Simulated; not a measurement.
MoSe2, alloy series

The parent structure is MoSe2 in the 2H-MoS2 type structure (space group P6_3/mmc, No. 194; layered, stacked along the Cartesian z axis).

```
MoSe2
1.0
    3.27711     0.00000     0.00000
   -1.63855     2.83806     0.00000
    0.00000     0.00000    12.73180
Mo Se
2 4
Cartesian
  0.00000   1.89204   3.18295
  1.63855   0.94602   9.54885
  0.00000   1.89204   7.87485
  1.63855   0.94602   1.50895
  1.63855   0.94602   4.85695
  0.00000   1.89204  11.22285
```

The other end (x = 1) is MoS₂ (space group P6_3/mmc, No. 194; layered, stacked along the Cartesian z axis): 17.31 Å³/atom, gap 0.78 eV.

S replaces a fraction x of Se; each row is one arrangement (x, atoms in the cell, starting space group or random), fully relaxed.

Method: PBE-D3(BJ), PAW, 420 eV (no spin-orbit coupling).

Candidates:
(a) x(S) = 0.375, 12 atoms, P3m1 (arrangement B)
(b) x(S) = 0.5, 12 atoms, Pm
(c) x(S) = 0.75, 12 atoms, Pmn2_1
(d) x(S) = 0.25, 12 atoms, Pmm2

For the base:

| Property | Value |
|---|---|
| Band gap | 0.74 eV |

Task: Order them by band gap, highest first.

Result: (c) x(S) = 0.75, 12 atoms, Pmn2_1 (0.77 eV), (b) x(S) = 0.5, 12 atoms, Pm (0.73 eV), (d) x(S) = 0.25, 12 atoms, Pmm2 (0.71 eV), (a) x(S) = 0.375, 12 atoms, P3m1 (arrangement B) (0.45 eV)

Each cell is one ordered arrangement of few atoms, which overstates ordering effects compared with a random alloy. Stability against distortions was not tested.
